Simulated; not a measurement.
Start of a relaxation of InS on GaSe (InS a predicted or substrate-bound sheet, here free; layers strained to one cell):

```yaml
crystal:
  lattice:
    - [3.77091, 0.00000, 0.00000]
    - [-1.88546, 3.26571, 0.00000]
    - [0.00000, 0.00000, 31.10000]
  atoms:
    - { symbol: Se, position: [0.66667, 0.33333, 0.28939] }
    - { symbol: Ga, position: [0.33333, 0.66667, 0.32701] }
    - { symbol: Ga, position: [0.33333, 0.66667, 0.40611] }
    - { symbol: Se, position: [0.66667, 0.33333, 0.44373] }
    - { symbol: S, position: [0.33333, 0.66667, 0.54341] }
    - { symbol: In, position: [0.00000, 0.00000, 0.58167] }
    - { symbol: In, position: [0.00000, 0.00000, 0.67235] }
    - { symbol: S, position: [0.33333, 0.66667, 0.71061] }
```

Method: PBE+D3(BJ) (plane waves to 420 eV, PAW). No spin–orbit coupling. Its k-point mesh 9×9×1, Fermi–Dirac width 0.01 eV. A dipole correction is on.

Held fixed: the whole cell; free forces relaxed under 0.012 eV/Å.

Q: What does it relax into, and how much energy is released?

A: The energy falls by 0.034 eV, and the end has space group P3m1, which the start had and the run cannot lower; the largest move of an atom within the cell is 0.062 Å (S5).

```yaml
crystal:
  lattice:
    - [3.77091, 0.00000, 0.00000]
    - [-1.88546, 3.26571, 0.00000]
    - [0.00000, 0.00000, 31.10000]
  atoms:
    - { symbol: Se, position: [0.66667, 0.33333, 0.28980] }
    - { symbol: Ga, position: [0.33333, 0.66667, 0.32777] }
    - { symbol: Ga, position: [0.33333, 0.66667, 0.40638] }
    - { symbol: Se, position: [0.66667, 0.33333, 0.44422] }
    - { symbol: S, position: [0.33333, 0.66667, 0.54141] }
    - { symbol: In, position: [0.00000, 0.00000, 0.58159] }
    - { symbol: In, position: [0.00000, 0.00000, 0.67141] }
    - { symbol: S, position: [0.33333, 0.66667, 0.71171] }
```
